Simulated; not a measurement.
# C, response to strain

The reference is C in the diamond structure (space group Fd-3m, No. 227; a = 3.5716 Å). Axes: x, y, z lie along the cube axes.

Strains are applied to the cell and any free atomic positions relax.

Calculations: unnamed code, PBE, PAW, cutoff 420 eV, scalar-relativistic without spin-orbit coupling.

Notes on the quantities. energy relative to the base: free energy F.

```csv
uniaxial strain ε_zz (%),energy relative to the base (meV/atom)
0,0.0
0.5,0.5
1,?
1.5,4.1
2,7.3
2.5,11.4
3,16.4
```

Q: Fit ΔE = Aε² + Bε³ (ε in %) to the rows shown and predict the withheld row.

A: Least squares on the printed values gives A = 1.83 and B = -0.0028 meV/atom (largest residual 0.0 meV/atom); this predicts 1.8 meV/atom, and the run gives 1.9 meV/atom, in agreement.

No phonon test of stability was made.
